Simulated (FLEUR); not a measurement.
Worked example: self-consistent single point of KCl (P1, 2 atoms in the cell) in FLEUR.

Computed with LDA (Perdew-Zunger), all-electron FLAPW (FLEUR), scalar-relativistic valence run with FLEUR.

```yaml
crystal:
  lattice:
    - [0.00000, 3.14187, 3.14187]
    - [3.14187, 0.00000, 3.14187]
    - [3.14187, 3.14187, 0.00000]
  atoms:
    - { symbol: K, position: [0.99907, 0.99961, 0.99974] }
    - { symbol: Cl, position: [0.50093, 0.50039, 0.50026] }
```

Reference input (self-consistent single point, DFT, PBE, all-electron FLAPW (FLEUR), scalar-relativistic valence): Kmax = 3.8 1/bohr; GmaxXC = 11.4 1/bohr; xcFunctional = pbe; jspins = 1; l_soc = F; mode = hist; fermiSmearingEnergy = 0.0001 Htr; mesh (inpgen div1-3) = 5 5 5; inpgen gamma flag = false; Gmax = 11.4 1/bohr; numbands = 0; maxIterBroyd = 15. This run's input differs from it in these lines:

```diff
@@ -14,2 +14,3 @@
 &comp jspins=1 /
+&exco xctyp='pz' /
 &kpt div1=5 div2=5 div3=5 /
@@ -26,3 +27,3 @@
       <coreElectrons ctail="T" frcor="F" kcrel="0" coretail_lmax="0"/>
-      <xcFunctional name="pbe" relativisticCorrections="F"/>
+      <xcFunctional name="pz" relativisticCorrections="F"/>
       <magnetism jspins="1"/>
```

Output, abridged:

```
 Iteration:     1   Distance:       4.22480476 me/bohr^3
 Iteration:     2   Distance:       3.71894037 me/bohr^3
 Iteration:     3   Distance:       1.52097331 me/bohr^3
 Iteration:     4   Distance:       1.00732881 me/bohr^3
 Iteration:     5   Distance:       0.36807891 me/bohr^3
   [... 5 lines left out ...]
 Iteration:    11   Distance:       0.00048633 me/bohr^3
 Iteration:    12   Distance:       0.00037216 me/bohr^3
 Iteration:    13   Distance:       0.00001289 me/bohr^3
 Iteration:    14   Distance:       0.00000275 me/bohr^3
 Reset of history
 Run finished successfully
 Stop message:
   Structural relaxation: new displacements generated

[file out, last iteration]
             iter=     15
[...]
          total density-effective poten   -1.6744210687E+03
          total charge density-energy d   -5.8768288660E+01
 Updated energy parameters for spin:           1
[...]
 fermi energy and band-weighting factors:

[...]
FERMIE:
          first approx. to ef    (T=0)  :  -0.033242 htr   (energy of the highest occ. eigenvalue)
          number of occ. states  (T=0)  :        504
          first approx. to seigv (T=0)  :  -5.815844 htr
          sum of weights of occ. states :   8.000000
          sum of semicore charge        :   0.000000 e
FERHIS:  Fermi-Energy by histogram:
          bandgap                     :   0.179385 htr
   [... lines left out ...]
          charge neutrality (T=0)     :   0.000000    (zero if the highest occ. eigenvalue is "entirely" occupied)
 Direct bandgap for spin            1 :   0.17938463313261380       Htr
 ---->    free energy=                     -1060.9468442041 htr
   [... lines left out ...]
      extrapolation for T->0
 ---->    total electron energy=           -1060.9468442041 htr
 ***** TOTAL FORCES ON ATOMS *****
 TOTAL FORCE FOR ATOM TYPE=  1  X= -0.004   Y= -0.007   Z= -0.008
                       FX_TOT= 0.000088 FY_TOT= 0.000162 FZ_TOT= 0.000180
 TOTAL FORCE FOR ATOM TYPE=  2  X= -5.933   Y= -5.930   Z= -5.929
                       FX_TOT=-0.000088 FY_TOT=-0.000162 FZ_TOT=-0.000180
```

The run converged in 14 iterations. FLEUR gives forces in its relaxation mode, with a further iteration, so its stop message speaks of a relaxation. Against the reference run the gap on the mesh goes from 5.340 to 4.881 eV.

The starting cell comes from a database of computed structures (which also holds hypothetical and non-ambient phases and stackings), without a prior relaxation at this level. Its atoms were displaced at random from the sites of space group no. 225. Values depend on the basis (sphere radii, cutoffs, local orbitals), which need not be converged.

Cost on one core of a shared machine: roughly 3 min.
